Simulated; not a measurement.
A structure of WC-type WC(0001), W-ended-slab on WSe2 (a run towards one local minimum of the spacing) (WSe2 trigonal-prismatic (1H); with Se of the lower layer towards W of the upper; layers strained to one cell) off equilibrium:

```yaml
crystal:
  lattice:
    - [5.69061, 0.00000, 0.00000]
    - [-2.84531, 4.92822, 0.00000]
    - [0.00000, 0.00000, 32.28000]
  atoms:
    - { symbol: Se, position: [0.33333, 0.00000, 0.27881] }
    - { symbol: Se, position: [0.66667, 0.66667, 0.27881] }
    - { symbol: Se, position: [0.00000, 0.33333, 0.27881] }
    - { symbol: W, position: [0.33333, 0.33333, 0.33086] }
    - { symbol: W, position: [0.66667, 0.00000, 0.33086] }
    - { symbol: W, position: [0.00000, 0.66667, 0.33086] }
    - { symbol: Se, position: [0.33333, 0.00000, 0.38290] }
    - { symbol: Se, position: [0.66667, 0.66667, 0.38290] }
    - { symbol: Se, position: [0.00000, 0.33333, 0.38290] }
    - { symbol: W, position: [0.00000, 0.00000, 0.45725] }
    - { symbol: W, position: [0.00000, 0.50000, 0.45725] }
    - { symbol: W, position: [0.50000, 0.00000, 0.45725] }
    - { symbol: W, position: [0.50000, 0.50000, 0.45725] }
    - { symbol: C, position: [0.83333, 0.16667, 0.50124] }
    - { symbol: C, position: [0.83333, 0.66667, 0.50124] }
    - { symbol: C, position: [0.33333, 0.16667, 0.50124] }
    - { symbol: C, position: [0.33333, 0.66667, 0.50124] }
    - { symbol: W, position: [0.00000, 0.00000, 0.54523] }
    - { symbol: W, position: [0.00000, 0.50000, 0.54523] }
    - { symbol: W, position: [0.50000, 0.00000, 0.54523] }
    - { symbol: W, position: [0.50000, 0.50000, 0.54523] }
    - { symbol: C, position: [0.83333, 0.16667, 0.58922] }
    - { symbol: C, position: [0.83333, 0.66667, 0.58922] }
    - { symbol: C, position: [0.33333, 0.16667, 0.58922] }
    - { symbol: C, position: [0.33333, 0.66667, 0.58922] }
    - { symbol: W, position: [0.00000, 0.00000, 0.63321] }
    - { symbol: W, position: [0.00000, 0.50000, 0.63321] }
    - { symbol: W, position: [0.50000, 0.00000, 0.63321] }
    - { symbol: W, position: [0.50000, 0.50000, 0.63321] }
    - { symbol: C, position: [0.83333, 0.16667, 0.67720] }
    - { symbol: C, position: [0.83333, 0.66667, 0.67720] }
    - { symbol: C, position: [0.33333, 0.16667, 0.67720] }
    - { symbol: C, position: [0.33333, 0.66667, 0.67720] }
    - { symbol: W, position: [0.00000, 0.00000, 0.72119] }
    - { symbol: W, position: [0.00000, 0.50000, 0.72119] }
    - { symbol: W, position: [0.50000, 0.00000, 0.72119] }
    - { symbol: W, position: [0.50000, 0.50000, 0.72119] }
```

Calculation: PBE+D3(BJ) (plane waves to 420 eV, PAW). Scalar-relativistic, without spin–orbit coupling. Its k-point mesh 7×7×1, Fermi–Dirac width 0.05 eV. A dipole correction is on.

Q: What forces act on the atoms (eV/Å, in the order given)?

A: 
```csv
atom,Fx,Fy,Fz
Se1,0.036,0.010,-0.091
Se2,-0.009,-0.036,-0.091
Se3,-0.027,0.026,-0.091
W4,0.042,0.137,-0.650
W5,-0.140,-0.032,-0.650
W6,0.098,-0.105,-0.650
Se7,0.137,-0.075,-0.142
Se8,-0.134,-0.081,-0.142
Se9,-0.004,0.157,-0.142
W10,0.000,0.000,1.668
W11,0.389,-0.689,1.028
W12,-0.791,0.007,1.028
W13,0.402,0.681,1.028
C14,-0.072,-0.084,-0.724
C15,0.109,-0.020,-0.724
C16,-0.037,0.105,-0.724
C17,0.000,0.000,-0.743
W18,0.000,0.000,-0.247
W19,-0.025,0.074,-0.061
W20,0.077,-0.015,-0.061
W21,-0.051,-0.059,-0.061
C22,0.003,-0.012,-0.003
C23,0.009,0.009,-0.003
C24,-0.012,0.004,-0.003
C25,0.000,0.000,-0.037
W26,0.000,0.000,0.252
W27,0.017,-0.002,0.240
W28,-0.010,-0.014,0.240
W29,-0.007,0.015,0.240
C30,0.002,0.004,0.753
C31,-0.004,0.000,0.753
C32,0.002,-0.003,0.753
C33,0.000,0.000,0.754
W34,0.000,0.000,-0.672
W35,0.001,-0.009,-0.675
W36,-0.008,0.003,-0.675
W37,0.007,0.005,-0.675
```
